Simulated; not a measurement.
Cost and result by functional for the adsorption energy of CO on the 1x1 (111) surface of fcc Cu, one in a 2x2 cell, started at the site 'hollow Cu-Cu-Cu over Cu at depth 4.1 Å', in the program (plane waves, PAW). Single points on the PBE structure, on one kind of machine; costs are rough ratios of the slab run's core time (references not counted) to the cheapest single point. r2SCAN's cost holds its higher cutoff (500 against 420 eV). Differences are taken against r2SCAN for comparison alone: no measured value is at hand, so the table doesn't rank accuracy.

Model: 18-atom slab, 6.2 Å thick at the start under the adsorbate (thin: gaps and levels are the slab's own), 6x6x1 mesh, Fermi-Dirac 0.1 eV, dipole correction, 8 atoms held, the rest relaxed; symmetry of the start imposed; no spin, no spin-orbit, no U, no dispersion correction. At the end it is bonded to 3 Cu. In PBE it is, or lies within 0.03 eV of, the lowest of the starts that converged. These notes are the PBE run's. Adsorption energies are against CO(g). A negative adsorption energy means that the adsorbate is more stable on the surface than in its reference.

| functional | relative cost | adsorption energy (eV) | less r2SCAN (eV) |
|---|---|---|---|
| RPBE | 1 | -0.38 | 0.49 |
| r2SCAN | 2 | -0.87 | 0.00 |
| PBE (the relaxed run's value) | – | -0.75 | 0.13 |

The values span 0.49 eV, while the single points' costs differ by a factor of roughly 2. Differences are of unrounded values.

The program is a first-principles code.
